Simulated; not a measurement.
**Effect of tensor shear ε_xy = +0.57 % on CdTe**

The reference is CdTe in the zinc blende structure (space group F-43m, No. 216; a = 6.6180 Å). Axes: x, y, z lie along the cube axes.

It is then changed as follows: tensor shear ε_xy = +0.57 % (engineering shear γ = 0.0114), atoms relaxed at fixed cell.

The values are results of Kohn–Sham DFT with the PBE functional, run with PAW and 420 eV plane waves, no SOC, not measurements. k-mesh 9×9×9 (Γ-centred); smearing 0.05 eV (Fermi–Dirac).

The volume per atom remains 36.23 Å³ and the space group becomes Imm2 (No. 44) (base: F-43m (No. 216)). The shortest interatomic distance decreases by 0.003 Å (2.866 Å → 2.863 Å) and the energy is nearly the same. The pressure (mean of the normal stresses, compression positive) stays 0.00 GPa and the band gap drops by 0.03 eV (0.59 eV → 0.56 eV). The gap character is still direct at Γ and the electron mass remains 0.053 mₑ (at Γ). The valence-band top at Γ (three highest levels, from the VBM) goes from 0.00, 0.00, 0.00 eV to 0.00, -0.03, -0.05 eV and the valley order (the lowest conduction-band minima on the path, energy above the VBM, named in the base's zone) becomes Γ 0.56 eV; L along [1-11] 1.70 eV; L along [11-1] 1.77 eV (base: Γ 0.59 eV; L along ⟨111⟩ 1.76 eV). The stress (xx, yy, zz, yz, xz, xy; compression positive) comes out as (0.00, 0.00, 0.00, 0.00, 0.00, -0.21) GPa.

Cost of the whole job for the changed cell (relaxation, final SCF and bands): very roughly 100 core-seconds.

With Te present, leaving out spin-orbit coupling can change the band edges. The cells carry an imposed strain or load. Effective masses come from finite differences of ±0.01 Å⁻¹. Whether these cells are dynamically stable was not tested. Labels are those of the standard path for the cell's own space group.
